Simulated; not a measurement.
Start from BaF2 (space group P6_3/mmc, No. 194; a = 4.358 Å, c = 5.996 Å; a cell from a computed database, its experimental status unchecked).

Now apply this change: a hydrostatic pressure of 0.3 GPa.

Levels (PAW): PBEsol (420 eV, spin-orbit coupling left out); HSE06 (420 eV, spin-orbit coupling left out).

The geometry is relaxed with PBEsol.

- PBEsol lowest conduction level above the VBM at special points = K 5.97 eV; Γ 6.32 eV; M 7.10 eV

Q: What does HSE06 give at this geometry for the lowest conduction level above the VBM at special points?

A: The lowest conduction level above the VBM at special points goes from K 5.97 eV; Γ 6.32 eV; M 7.10 eV to K 8.11 eV; Γ 8.55 eV; M 9.27 eV.

Single points use the geometry relaxed with PBEsol. HSE06 was sampled on its mesh, a few special points and the semilocal edge points, so its gap is an upper bound. The levels and masses belong to the bands next to the band gap. Load acts through the strain it causes; cell and atoms are relaxed under it. No phonon test of stability was made.
